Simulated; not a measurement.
## H on the 1x1 (001) surface of C54 TiSi2 (cut with top plane 2 Si + Ti), one in a 1x1 cell, started at the site 'top Si'

Host crystal: C54 TiSi2, a metal or without a clear band gap (PBE).

Computed with r2SCAN, at the PBE geometry (plane waves to 500 eV, PAW).

Set-up: 13 atoms, 6.4 Å thick at the start under the adsorbate (thin: gaps and levels are the slab's own); mesh 8x8x1; 0.1 eV smearing; dipole correction on; single point; no symmetry held, on the structure that PBE left; no spin, no spin-orbit, no U, no dispersion correction. At the end it is bonded to Si. In PBE this state lies 0.07 eV over the lowest of the starts that converged ('hollow Si-Si-Ti #2').

```
Item                                                                                                                                                              Result
--------------------------------------------------------------------------------------  --------------------------------------------------------------------------------
adsorption energy against ½ H2(g) at the same level                                                                                                             -0.14 eV
work function of the top face                                                                                                                                    4.10 eV
change of the work function                                                                                                                                      0.41 eV
change of the step from the bottom to the top vacuum level, against the clean slab                                                                               0.40 eV
height of the binding atom over the mean of the host atoms within 0.3 Å of the top one                                                                          156.3 pm
nearest host atoms of the binding atom                                                                                          Si at 1.54 Å, Si at 3.04 Å, Ti at 3.08 Å
caution                                                                                 the clean host was not checked against rearrangement in a larger or rattled cell
note                                                                                                     in the relaxation the adsorbate left its starting site by 0.6 Å
cost                                                                                                                                            roughly 110 core-seconds
```

A negative adsorption energy means that the adsorbate is more stable on the surface than in its reference.
